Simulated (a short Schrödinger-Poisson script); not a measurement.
From a short Schrödinger-Poisson script (our own, NumPy): 1D Poisson equation in equilibrium, electrons quantum, Hartree (BenDaniel-Duke, 12 states a valley, the channel's in-plane mass for all, wave functions ending at the dielectric), parabolic valleys, classical holes, full ionisation, no traps, pinning or gate leakage.

System: MOS inversion layer, ZrO2 on p-type Si(110), at 300 K.

From the gate side: 7.6 nm ZrO2; 1400 nm Si, acceptors 9.4e16 cm⁻³.

The device is made up for the run: typed textbook-type constants, with dimensions and the other settings drawn at random. ZrO2: permittivity 25, conduction-band edge (eV) 1.45, gap (eV) 5.7, electron mass (mₑ) 0.3. Si: permittivity 11.7, conduction-band edge (eV) 0, gap (eV) 1.124, Nv at 300 K (cm⁻³) 3.1e19.

Channel valleys (confinement mass, in-plane density-of-states mass, number): Δ4 0.315, 0.324, 4; Δ2 0.19, 0.417, 2. At the gate the conduction-band edge of layer 1 lies 1.79 eV − eVg above the Fermi level of the channel; the field vanishes at the back. Gaps are held at their typed values at every temperature. Mesh 0.03 nm at interfaces.

Question: Give the capacitance at Vg = 1.1 V (μF/cm²); the gate voltage at 1e11 electrons/cm² (V); the lowest subband against the Fermi level at Vg = 1.1 V (meV).

Answer: capacitance at Vg = 1.1 V (μF/cm²): 2.03; gate voltage at 1e11 electrons/cm² (V): 0.34; lowest subband against the Fermi level at Vg = 1.1 V (meV): 14.3.
